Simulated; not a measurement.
Worked sum: energy of the reaction between neutral defects in AlN (wurtzite, P6₃mc)

This concerns the energy of the reaction between neutral defects in AlN (wurtzite, P6₃mc). Reaction: cell B + 1/2 H2 (gas) → cell A. The sign is products less reactants.

A: a supercell of 128 sites of AlN (wurtzite, P6₃mc) with Be on an Al site (3 N at 1.72 Å); H off the lattice sites (1 N at 1.04 Å); the closest two of these centres are 3.7 Å apart; spin state with PBE: run without spin.

B: a supercell of 128 sites of AlN (wurtzite, P6₃mc) with Be on an Al site (4 N at 1.81–1.93 Å); an odd number of electrons; spin state with PBE: no moments. The acceptor's hole is thus shared equally by both spins, whereas an isolated neutral acceptor has one unpaired electron. A hole localised on N, which semilocal functionals tend to miss, may lie lower and would make the reaction energy less negative.

Method: PAW, neutral cells at 0 K with nuclei at rest, on structures from PBE. The program runs with its default PAW set. Other levels take these structures. The lattices are those relaxed with PBE, so at other levels the solids can be strained, which adds to the spread. Larger cells are relaxed from a start prepared with the learned potential CHGNet till forces fall under 0.03 eV/Å, which some starts already meet. A dispersion term (D3(BJ), or D4 for r2SCAN) was computed beside these levels and is taken off wherever the name lacks it. Cell A has symmetry Cm within 0.02 Å and got no random move, so less symmetric positions, which may lie lower, weren't tried. Cell B has symmetry P3m1 within 0.02 Å and got no random move, so less symmetric positions, which may lie lower, weren't tried.

Total energies of the cells in eV, at zero smearing width. They compare only within one column; the weights balance every element.

| cell | atoms | weight | PBE | PBEsol |
|---|---|---|---|---|
| A: AlN:Be_Al + H_i | 129 | +1 | -58721.28640 | -57560.46914 |
| B: AlN:Be_Al | 128 | −1 | -58704.30432 | -57543.52998 |
| H2 (gas) | 2 | −1/2 | -31.74439 | -31.21752 |

PBE: (-58721.28640) − (-58704.30432) − 1/2 × (-31.74439) = -1.110 eV.

PBEsol: (-57560.46914) − (-57543.52998) − 1/2 × (-31.21752) = -1.330 eV.

What follows from the PBE value: Per mole of the reaction as written, -1.110 eV × 96.485 = -107.1 kJ.
